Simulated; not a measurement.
We consider spinel CdAl2O4, described by B3LYP (VWN-RPA form) (PAW).

Numerical settings: plane-wave cutoff 460 eV, 6×6×6 k mesh, Fermi–Dirac smearing 0.01 eV, scalar-relativistic PAW data made under PBE.

Cell (measured lattice):

```yaml
crystal:
  lattice:
    - [0.00000, 4.17750, 4.17750]
    - [4.17750, 0.00000, 4.17750]
    - [4.17750, 4.17750, 0.00000]
  atoms:
    - { symbol: Al, position: [0.62500, 0.12500, 0.62500] }
    - { symbol: Al, position: [0.12500, 0.62500, 0.62500] }
    - { symbol: Al, position: [0.62500, 0.62500, 0.12500] }
    - { symbol: Al, position: [0.62500, 0.62500, 0.62500] }
    - { symbol: Cd, position: [0.00000, 0.00000, 0.00000] }
    - { symbol: Cd, position: [0.25000, 0.25000, 0.25000] }
    - { symbol: O, position: [0.39487, 0.81539, 0.39487] }
    - { symbol: O, position: [0.43461, 0.85513, 0.85513] }
    - { symbol: O, position: [0.39487, 0.39487, 0.81539] }
    - { symbol: O, position: [0.85513, 0.43461, 0.85513] }
    - { symbol: O, position: [0.39487, 0.39487, 0.39487] }
    - { symbol: O, position: [0.85513, 0.85513, 0.85513] }
    - { symbol: O, position: [0.81539, 0.39487, 0.39487] }
    - { symbol: O, position: [0.85513, 0.85513, 0.43461] }
```

Q: Estimate the band gap that the calculation returns.

A: 
- band gap: 4.94 eV

Note: cell and atoms aren't relaxed at this level (largest force component 0.09 eV/Å, pressure 5.1 GPa).

Spin–orbit coupling is not included.

The computed numbers hold no vibrational or temperature effects.

It cost about 15 core-minutes (a rough figure) of CPU time.
